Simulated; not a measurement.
Start from CsPbCl$_{3}$ in the cubic perovskite structure (space group Pm-3m, No. 221).

```xyz
5
Lattice="5.7357 0.0000 0.0000 0.0000 5.7357 0.0000 0.0000 0.0000 5.7357" Properties=species:S:1:pos:R:3 pbc="T T T"
Cs     0.0000     0.0000     0.0000
Pb     2.8678     2.8678     2.8678
Cl     0.0000     2.8678     2.8678
Cl     2.8678     2.8678     0.0000
Cl     2.8678     0.0000     2.8678
```

Cartesian axes are those of the cell as printed.

The values are results of an electronic-structure code, PBE, PAW, cutoff 420 eV, without spin-orbit coupling, earlier PAW set, not measurements.

For the base:

The valley order is R along ⟨111⟩ 2.22 eV; Γ 3.68 eV and the hole mass is 0.22 mₑ (at R).

It is then changed as follows: tensor shear ε_xz = +0.46 % (engineering shear γ = 0.0092), atoms relaxed at fixed cell.

Task: What does the calculation give for the valley order after the change?

Result: The valley order (the lowest conduction-band minima on the path, energy above the VBM, named in the base's zone) becomes R along [111] 2.20 eV; M along [110] 2.73 eV; Γ 3.68 eV (base: R along ⟨111⟩ 2.22 eV; Γ 3.68 eV).

Task: What happens to the stress?

Result: The stress (xx, yy, zz, yz, xz, xy; compression positive) amounts to (0.00, 0.00, 0.00, 0.00, -0.05, 0.00) GPa.

Task: What does the calculation give for the hole mass after the change?

Result: The hole mass remains 0.22 mₑ (at R).

With Pb present, leaving out spin-orbit coupling can change the band edges. The levels and masses belong to the bands next to the band gap. The cells carry an imposed strain or load. Effective masses come from finite differences of ±0.01 Å⁻¹. No phonon test of stability was made. Many cubic perovskites are stable only at high temperature; tilts and polar distortions were not tested. This is not the structure that CsPbCl3 has at room temperature and ambient pressure.
